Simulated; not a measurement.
## FeP4 (C222_1): band-edge transport data

Input:

```
FeP4
1.0
    2.48260    -5.05532     0.00000
    2.48260     5.05532     0.00000
    0.00000     0.00000     5.47010
Fe P
2 8
Direct
  0.17503   0.82497   0.75000
  0.82497   0.17503   0.25000
  0.00333   0.63559   0.13018
  0.99667   0.36441   0.63018
  0.63559   0.00333   0.86982
  0.36441   0.99667   0.36982
  0.30597   0.26782   0.80071
  0.69403   0.73218   0.30071
  0.26782   0.30597   0.19929
  0.73218   0.69403   0.69929
```

These are r2SCAN, rigid bands (plane waves, PAW, scalar-relativistic) values and carry that method's errors. Condition of this run: functional r2SCAN on the same cell. Cell: cell and atoms relaxed with PBEsol.

```json
{
  "band_gap": "1.12 eV",
  "electron conductivity mass (300 K, dilute)": "0.81 (x), 1.14 (y), 0.48 (z) mₑ",
  "hole conductivity mass (300 K, dilute)": "0.72 (x), 1.11 (y), 1.16 (z) mₑ",
  "effective density of states N_c (300 K)": "4.2e19 cm⁻³",
  "effective density of states N_v (300 K)": "7.2e19 cm⁻³",
  "density_of_states_mass_electrons": "1.42 mₑ",
  "density_of_states_mass_holes": "2.0 mₑ",
  "Seebeck coefficient, n-type 1e19 cm⁻³, 300 K": "-374 μV/K",
  "Seebeck coefficient, p-type 1e19 cm⁻³, 300 K": "385 μV/K",
  "best p-type power factor at 300 K for τ = 10 fs (best axis; densities from 1e16 to 1e21 cm⁻³ tried, whether or not they can be reached)": "17.0 μW/(cm·K²) at 3e20 cm⁻³"
}
```

Rigid bands; masses and Seebeck coefficients take one relaxation time τ for all states and one kind of carrier; polarons and phonon drag are left out. Spin-orbit coupling is left out; where it splits the top of the valence band, N_v and the p-type Seebeck coefficient come out somewhat high without it. Geometry: cell and atoms relaxed with PBEsol.

Formula and space group known from diffraction (Crystallography Open Database), not checked to be the room-temperature form: FeP4 (C222_1). Treated as nonmagnetic, magnetic states not searched for: FeP4 (C222_1).
